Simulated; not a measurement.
Start of a relaxation of zinc blende InAs, (001) cell, strained to AlAs -3.0% (held in plane at the lattice of AlAs strained by -3 %):

```yaml
crystal:
  lattice:
    - [3.92969, 0.00000, 0.00000]
    - [0.00000, 3.92969, 0.00000]
    - [0.00000, 0.00000, 6.62904]
  atoms:
    - { symbol: In, position: [0.00000, 0.00000, 0.00000] }
    - { symbol: As, position: [0.50000, 0.00000, 0.25000] }
    - { symbol: In, position: [0.50000, 0.50000, 0.50000] }
    - { symbol: As, position: [0.00000, 0.50000, 0.75000] }
```

These are PBE (plane waves to 420 eV, PAW) values and carry that method's errors. Spin–orbit coupling is left out. Its k-point mesh 8×8×5, Fermi–Dirac width 0.01 eV.

Held fixed: cell quantities a, b, angles; free forces relaxed under 0.01 eV/Å.

Question: What does it relax into, and how much energy is released?

Answer: The energy falls by 0.036 eV, and the end has space group I-4m2, which the start had and the run cannot lower.

```yaml
crystal:
  lattice:
    - [3.92969, 0.00000, 0.00000]
    - [0.00000, 3.92969, 0.00000]
    - [0.00000, 0.00000, 6.82495]
  atoms:
    - { symbol: In, position: [0.00000, 0.00000, 0.00000] }
    - { symbol: As, position: [0.50000, 0.00000, 0.25000] }
    - { symbol: In, position: [0.50000, 0.50000, 0.50000] }
    - { symbol: As, position: [0.00000, 0.50000, 0.75000] }
```
